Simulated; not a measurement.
A periodic model of amorphous In24O35: The frame is taken from the quench, at a set temperature of 300 K (mean kinetic temperature of the stretch 305 K), run with the CHGNet potential and a short-range wall. O atoms were pushed apart under 1.9 Å during the dynamics, to hinder bonds among them. The volume is set by the preparation, not predicted. It is a model cell: composition and starting density were chosen by hand, and all elements were melted together. Formal charges leave 2 electrons over. The stretch lasted under a few ps.

```xyz
59
Lattice="9.7094 0.0000 0.0000 0.0000 9.7094 0.0000 0.0000 0.0000 9.7094" Properties=species:S:1:pos:R:3 pbc="T T T"
In     2.5172     7.3219     2.6030
In     8.6185     8.1502     1.8100
In     2.0009     1.1541     0.8790
In     2.9239     6.3571     9.2952
In     2.9863     7.9705     5.7459
In     4.1301     4.7113     6.0542
In     2.7044     1.8830     7.1851
In     0.2635     8.6175     8.1663
In     6.0653     8.4833     3.5753
In     0.2173     4.6005     1.5329
In     5.4213     2.7790     9.0352
In     2.4038     0.9631     3.9387
In     9.1076     2.3812     6.8158
In     6.0867     1.0897     6.3964
In     7.2739     4.7120     4.4717
In     1.1955     4.5298     5.0718
In     6.4482     5.6762     0.9160
In     8.8074     5.5818     8.2277
In     6.1889     7.3577     7.2117
In     3.9428     4.0252     2.3357
In     4.9481     9.3728     0.3282
In     9.2466     7.7687     5.1233
In     8.3746     1.7976     0.2486
In     8.8946     1.8168     3.5640
O      9.1209     4.5227     6.3141
O      2.0673     5.5002     1.5814
O      1.0844     8.8474     6.0222
O      5.9452     5.6043     5.7956
O      6.2203     1.4470     0.8336
O      0.7531     1.2401     8.1993
O      3.2792     8.1662     0.6517
O      1.5346     9.2613     2.6704
O      8.5686     6.2796     1.1264
O      3.5049     0.5992     5.7021
O      6.2328     7.7461     1.6443
O      0.9935     6.6484     8.6215
O      3.3138     1.9936     2.3765
O      4.8385     2.6560     7.0207
O      6.3834     8.9132     5.5503
O      9.0463     3.8549     9.5198
O      7.5507     2.3841     5.1763
O      3.8764     6.7190     7.1884
O      9.1447     9.4431     0.2185
O      6.7316     5.8557     8.5923
O      4.5496     4.6172     0.1943
O      1.5061     6.6541     4.4692
O      7.3712     1.9871     8.0349
O      7.7943     6.8640     4.0571
O      8.5531     7.5718     7.1514
O      3.5385     1.3145     9.2610
O      3.0819     4.1955     4.2306
O      0.7895     1.9824     4.9513
O      5.9339     4.6624     2.6928
O      4.0409     8.0043     3.8638
O      0.2040     2.1454     1.7091
O      8.1059     9.6252     3.2843
O      2.5129     3.9795     6.9814
O      5.7840     9.1466     8.1595
O      9.1960     4.2176     3.5653
```

Calculation: PBE, scalar-relativistic without spin-orbit coupling (plane waves to 420 eV, PAW). Sampling: the zone centre alone; Fermi-Dirac width 0.02 eV; no spin polarisation.

Task: What static pressure (without the ions' kinetic part) does the frame have on this sampling and cutoff?

Result: -2.66 GPa

Task: Which atoms bear the largest forces, and how large is the r.m.s. force component?

Result: O57 (2.02 eV/Å along [-0.99, -0.10, 0.06]), O49 (1.69 eV/Å along [-0.83, -0.51, -0.22]), In3 (1.67 eV/Å along [-0.84, -0.41, 0.36]), In8 (1.61 eV/Å along [0.54, 0.84, 0.00]), In9 (1.60 eV/Å along [0.66, -0.53, 0.53]), In2 (1.52 eV/Å along [-0.40, 0.88, 0.24]), In21 (1.51 eV/Å along [0.95, 0.16, -0.27]), In10 (1.50 eV/Å along [-0.82, -0.16, 0.55]). The r.m.s. component is 0.56 eV/Å.
